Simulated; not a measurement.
Work function of Pt(110) slab, unreconstructed by several functionals

All runs by the program (plane waves, PAW, no spin-orbit coupling): 9 layers on the in-plane lattice of PBE, ions relaxed at each level.

```json
[
 {"level": "LDA", "work function (eV)": "5.67", "rough cost against PBE (one kind of shared host)": "within a factor of 2"},
 {"level": "PBE", "work function (eV)": "…", "rough cost against PBE (one kind of shared host)": "1"},
 {"level": "PBEsol", "work function (eV)": "5.41", "rough cost against PBE (one kind of shared host)": "within a factor of 2"},
 {"level": "r2SCAN", "work function (eV)": "…", "rough cost against PBE (one kind of shared host)": "about 2 times"}
]
```

Question: What belongs in the gaps?

Answer: 
- PBE, work function (eV): 5.34
- r2SCAN, work function (eV): 5.36

The program is an electronic-structure code.
